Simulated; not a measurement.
Start from RbCl in the rock salt structure (space group Fm-3m, No. 225; a = 6.6978 Å). Axes: x, y, z lie along the cube axes.

(Cell as relaxed with PBE.)

Levels (PAW): PBE (420 eV, no spin-orbit coupling); r2SCAN (500 eV, no SOC).

Each level relaxes its own structure.

| base | PBE | r2SCAN |
|---|---|---|
| volume per atom | 37.56 Å³ | 36.16 Å³ |
| lattice parameter a | 6.698 Å | 6.614 Å |
| band gap | 4.84 eV | 5.55 eV |

Now apply this change: a free-standing slab of 6 layers (12 atoms, 2 a layer) is cut normal to the z axis, with 15 Å of vacuum and the in-plane cell held at bulk.

```csv
quantity,PBE,r2SCAN
shift of the gap caused by the change,-0.13 eV,(withheld)
excess energy per area of both faces (slab less bulk energy over the cell's area: twice a surface energy),0.21 J/m²,(withheld)
shortest interatomic distance,3.308 Å,(withheld)
band gap,4.71 eV,(withheld)
```

Task: Predict the r2SCAN column.

Result: 
- shift of the gap caused by the change, r2SCAN: -0.08 eV
- excess energy per area of both faces (slab less bulk energy over the cell's area: twice a surface energy), r2SCAN: 0.26 J/m²
- shortest interatomic distance, r2SCAN: 3.274 Å
- band gap, r2SCAN: 5.48 eV

PBE's shift of the gap caused by the change lies 0.05 eV below r2SCAN's; PBE's excess energy per area of both faces lies 0.05 J/m² below r2SCAN's; PBE's shortest interatomic distance lies 0.034 Å above r2SCAN's (1.0 %); PBE's band gap lies 0.77 eV below r2SCAN's. Neither level is exact; r2SCAN is the comparison here, not a measurement.

The excess energy carries the mismatch between the slab's and the bulk's meshes. Whether these cells are dynamically stable was not tested.
